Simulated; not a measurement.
# Energy of CdO (space group No. 194) less that of rock-salt CdO, by level of theory

The No. 194 phase is a hypothetical layered crystal: nearly flat hexagonal CdO sheets, bound in pairs, with a wide gap between the pairs. Its relaxed c axis is 14.3 Å under PBE and 11.6 Å under both PBEsol and PBE-D3(BJ). No measured value is used here.

```json
[
 {"level (code)": "PBE", "value (meV/atom)": "143"},
 {"level (code)": "PBEsol", "value (meV/atom)": "210"},
 {"level (code)": "PBE-D3(BJ)", "value (meV/atom)": "[?]"}
]
```

### Question
What belongs in the gaps?

### Answer

- PBE-D3(BJ), value (meV/atom): 224

Each level is taken at its own relaxed cell. The program's density-functional and Hartree–Fock values are scalar-relativistic unless marked +SOC, with PAW data made under PBE.
